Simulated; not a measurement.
Consider the adsorption energy of HI on slab B, per molecule. Reaction: cell B + HI (gas) → cell A. The sign is products less reactants.

Cell A: a slab of Au (fcc, Fm-3m) cut along (111), 14 atoms, hexagonal cell of 5.88 Å (29.9 Å²), symmetry Cm, 8.5 Å thick under 15 Å of vacuum, in-plane vectors held at the crystal's; planes from bottom to top: Au4 × 3 | H | I, its two faces unlike (dipole correction applied); added, foreign or displaced atoms, above the top plane: HI with no bond to the solid, H pointing down towards the surface, the shortest I···Au distance 3.74 Å; against B it holds HI more, on a cell with four atoms a plane; spin state with PBE: run without spin, k-point mesh 9×9×1.
```
CELL_PARAMETERS angstrom
      5.88052     0.00000     0.00000
      2.94026     5.09268     0.00000
      0.00000     0.00000    23.64245
ATOMIC_POSITIONS crystal
  Au 0.15736 0.15736 0.33468
  Au 0.65736 0.15741 0.33464
  Au 0.15741 0.65736 0.33464
  Au 0.65735 0.65735 0.33510
  Au 0.82448 0.32352 0.43741
  Au 0.32409 0.32409 0.43696
  Au 0.82430 0.82430 0.43723
  Au 0.32352 0.82448 0.43741
  Au 0.99001 0.99001 0.54041
  Au 0.49093 0.99147 0.53957
  Au 0.99147 0.49093 0.53957
  Au 0.49078 0.49078 0.53955
  I  0.07462 0.07462 0.69445
  H  0.19171 0.19171 0.64697
```

Cell B: a slab of Au (fcc, Fm-3m) cut along (111), 12 atoms, hexagonal cell of 5.88 Å (29.9 Å²), symmetry P-3m1, 4.8 Å thick under 16 Å of vacuum, in-plane vectors held at the crystal's; planes from bottom to top: Au4 × 3; all atoms within 0.5 Å of the crystal's sites, so no reconstruction; spin state with PBE: run without spin, k-point mesh 9×9×1.
```yaml
crystal:
  lattice:
    - [5.88052, 0.00000, 0.00000]
    - [2.94026, 5.09268, 0.00000]
    - [0.00000, 0.00000, 20.80143]
  atoms:
    - { symbol: Au, position: [0.16667, 0.16667, 0.38346] }
    - { symbol: Au, position: [0.66667, 0.16667, 0.38346] }
    - { symbol: Au, position: [0.16667, 0.66667, 0.38346] }
    - { symbol: Au, position: [0.66667, 0.66667, 0.38346] }
    - { symbol: Au, position: [0.83333, 0.33333, 0.50000] }
    - { symbol: Au, position: [0.33333, 0.33333, 0.50000] }
    - { symbol: Au, position: [0.83333, 0.83333, 0.50000] }
    - { symbol: Au, position: [0.33333, 0.83333, 0.50000] }
    - { symbol: Au, position: [0.00000, 0.00000, 0.61654] }
    - { symbol: Au, position: [0.50000, 0.00000, 0.61654] }
    - { symbol: Au, position: [0.00000, 0.50000, 0.61654] }
    - { symbol: Au, position: [0.50000, 0.50000, 0.61654] }
```

Reference: an isolated HI molecule (singlet) in a box of 11 × 11 × 14 Å.

Computed with an electronic-structure code (plane waves, PAW), its PAW set soft_1, cutoff 420 eV, 500 eV for r2SCAN. The structures are at rest with PBE, within the held lattices; other levels are single points on them. Neutral cells; Fermi-Dirac smearing of at most 0.10 eV in the solids, energies taken to zero width. The lattices are those relaxed with PBE, so at other levels the solids can be strained, which adds to the spread. A dispersion term (D3(BJ), or D4 for r2SCAN) was computed beside these levels and is taken off wherever the name lacks it. No zero-point or thermal terms. Cells are local rest points, mostly with their start's symmetry. Spin-orbit coupling is left out. Values are for these cell sizes. The added species isn't bonded to the surface, so the value hangs on the treatment of dispersion. Cell A has symmetry Cm and got no random move, so less symmetric positions, which may lie lower, weren't tried.

Q: Estimate the value that PBE returns for this input.

A: -0.07 eV, for cell B + HI (gas) → cell A.

Q: How does the value move with the functional?

A: 
```json
[
 {"Level": "r2SCAN", "value (eV)": "-0.18", "less PBE": "-0.11"}
]
```

The levels span 0.11 eV, from r2SCAN (-0.18) to PBE (-0.07).

The program is an electronic-structure code.
